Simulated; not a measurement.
A periodic model of amorphous alumina (Al32O48):

```xyz
80
Lattice="9.6607 0.0000 0.0000 0.0000 9.6607 0.0000 0.0000 0.0000 9.6607" Properties=species:S:1:pos:R:3 pbc="T T T"
Al     5.2569     7.4334     4.5438
Al     3.2453     9.3765     4.3437
Al     7.4315     6.1769     6.1338
Al     7.6195     8.7461     7.0096
Al     3.6786     2.3171     2.1329
Al     9.1585     3.9484     5.3170
Al     3.2522     5.8816     6.8439
Al     3.7911     4.7540     4.0744
Al     5.4835     9.2879     1.9604
Al     7.9838     4.4660     0.7572
Al     5.5771     3.6260     6.2437
Al     1.5128     3.3336     7.5051
Al     3.2627     7.0349     1.9316
Al     0.8291     0.4948     6.2964
Al     7.8898     7.8322     0.1136
Al     0.6097     2.3646     0.8601
Al     2.6838     8.2647     6.8516
Al     3.5265     4.6484     0.0917
Al     8.4351     0.1042     2.4144
Al     5.0387     7.3463     9.1966
Al     5.9314     5.6763     2.0613
Al     0.9547     7.8102     3.7681
Al     6.2294     2.6079     3.1067
Al     1.7437     2.5446     4.3232
Al     7.5738     1.4112     5.3658
Al     5.4893     2.2024     9.2798
Al     0.2689     9.3305     9.1301
Al     1.2169     4.6321     2.3799
Al     8.3122     6.5367     3.1827
Al     0.1639     6.3132     7.9423
Al     7.9627     3.7410     7.8686
Al     4.9762     0.7176     7.2041
O      7.5588     1.2573     3.4333
O      1.5713     8.9140     5.1354
O      1.6650     6.7496     7.0474
O      4.2306     4.6870     5.7831
O      6.7265     4.7744     6.9812
O      6.6317     7.5090     8.6138
O      1.9936     2.8765     1.8376
O      6.4026     7.5441     5.8767
O      5.2807     1.3944     1.9601
O      4.4366     8.1090     1.0680
O      7.1179     3.1034     9.3303
O      7.7125     6.2397     1.3267
O      2.8335     4.5073     8.0921
O      8.8334     0.1889     5.8884
O      7.1713     8.9457     1.4467
O      6.7929     4.0690     2.1522
O      5.0580     2.5223     7.4809
O      0.4498     4.5385     6.7196
O      4.8817     8.9469     3.6530
O      8.7779     5.0183     8.8162
O      2.4181     5.5583     1.2372
O      3.8538     7.2394     7.9571
O      0.0520     0.6449     1.1540
O      8.3016     2.7548     6.4364
O      6.4902     0.4057     6.4105
O      9.4801     3.8617     1.4741
O      4.5433     3.4673     3.1819
O      2.1244     4.3008     3.9953
O      0.0439     2.8323     4.0952
O      4.9883     5.6957     0.4236
O      2.3940     8.2270     2.8756
O      6.5315     6.7555     3.3995
O      2.8930     1.3435     3.6385
O      5.1196     0.4911     8.9525
O      0.4748     6.1586     3.1150
O      0.0609     7.5386     9.4749
O      8.6568     7.1638     6.9071
O      3.6127     7.1413     5.3900
O      6.2611     2.7130     4.9073
O      8.2457     5.3872     4.7353
O      1.6842     2.1118     6.1224
O      4.3100     6.1049     3.0612
O      8.2791     9.4042     8.5916
O      0.8157     2.3955     8.7981
O      8.9801     8.3213     3.3223
O      1.4699     9.4028     7.8008
O      4.1459     3.0457     0.4575
O      3.7071     9.6579     6.2021
```

Calculation: PBE, scalar-relativistic without spin-orbit coupling (plane waves to 420 eV, PAW).

Preparation: random packing, a CHGNet melt and quench, and a DFT relaxation. O atoms were pushed apart under 1.9 Å during the dynamics, to hinder bonds among them. The hot cell started wider than the set density and was brought back towards it in steps. It is the lowest in DFT energy of 2 quenches. It is a model cell: composition and starting density were chosen by hand, and all elements were melted together. No dispersion term was used. A short ab initio anneal came between quench and relaxation. Its density started from a set value of 3.05 and ended at 3.00 g/cm³. Cooling (nominally 83 K/ps over its main leg) ran many orders faster than in experiment, which tends to leave more defects and strain. A cell of this size samples the disorder only roughly. The volume was free in the relaxation, at fixed shape. Stress components on the final sampling reach 4.1 GPa.

Cut-offs for bonds: Al-Al 2.66 Å, Al-O 2.32 Å, O-O 1.58 Å. Two cations that share two anions don't count as bonded, nor two that share one unless they lie closer than Al-Al 2.59 Å.

**Question.** Give the coordination numbers, mean bond lengths and angles.

**Answer.** 
```json
{
 "Mean coordination of Al by anions": "4.50 (18 with 4, 12 with 5, 2 with 6)",
 "Mean coordination of O": "3.00 (3 with 2, 42 with 3, 3 with 4)",
 "Mean Al-O bond": "1.848 Å (spread 0.095 Å, 144 counted)",
 "Bond angle at Al": "mean 107.4°, spread 22.4°",
 "Bond angle at O": "mean 116.0°, spread 16.1°"
}
```

**Question.** List the pairs of like atoms that count as bonded by the rules above.

**Answer.** There are none by these rules.
